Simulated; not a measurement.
## RuSi under a change: 1 layer

Consider RuSi in the CsCl type structure (space group Pm-3m, No. 221; a = 2.910 Å; a cell from a computed database, its experimental status unchecked). Axes: x, y, z lie along the cube axes.

It is then changed as follows: a free-standing slab of 1 layer (2 atoms, 2 a layer) is cut normal to [110], with 15 Å of vacuum and the in-plane cell held at bulk; the forces in this flat layer vanish by symmetry, so the atoms kept their bulk positions.

Calculations: plane-wave PAW DFT at the PBEsol level (unnamed code 420 eV), no spin-orbit coupling. Γ-centred 16×11×1 mesh, Fermi–Dirac width 0.05 eV, for the changed cell.

The layer's space group (with vacuum) amounts to Pmmm (No. 47) and the band gap is still zero.

Whether these cells are dynamically stable was not tested. All final runs are without spin polarisation. The layer, unlike the bulk, has a high density of states at the Fermi level and may be magnetic at this level of theory.
